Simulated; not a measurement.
Start from Ru in the hcp (Mg type) structure (space group P6_3/mmc, No. 194; relaxed with 0.1 eV smearing).

```
Ru
1.0
    2.72191     0.00000     0.00000
   -1.36096     2.35725     0.00000
    0.00000     0.00000     4.29398
Ru
2
Direct
  0.66667   0.33333   0.75000
  0.33333   0.66667   0.25000
```

Cartesian axes are those of the cell as printed.

Calculations: DFT with PBE, PAW potentials and a 420 eV plane-wave cutoff, scalar-relativistic without spin-orbit coupling.

Strains are applied to the cell and any free atomic positions relax.

One change was made to it. Results:

| quantity | base | after |
|---|---|---|
| pressure (mean of the normal stresses, compression positive) | 0.0 GPa | -2.9 GPa |
| band gap | zero | zero |
| energy relative to the base (free energy F) | 0 meV/atom | +2.3 meV/atom |

### Question
What was done to the base?
(A) uniaxial strain ε_xx = +2.00 %
(B) uniaxial strain ε_xx = +1.00 %
(C) uniaxial strain ε_xx = −1.00 %
(D) uniaxial strain ε_xx = +1.50 %
(E) uniaxial strain ε_xx = −1.50 %

### Answer
B, uniaxial strain ε_xx = +1.00 %. For comparison, the pressure in the other runs: uniaxial strain ε_xx = −1.50 % gives 4.8 GPa; uniaxial strain ε_xx = +1.50 % gives -4.3 GPa; uniaxial strain ε_xx = −1.00 % gives 3.2 GPa; uniaxial strain ε_xx = +2.00 % gives -5.6 GPa.

Stability against distortions was not tested. All final runs are without spin polarisation.
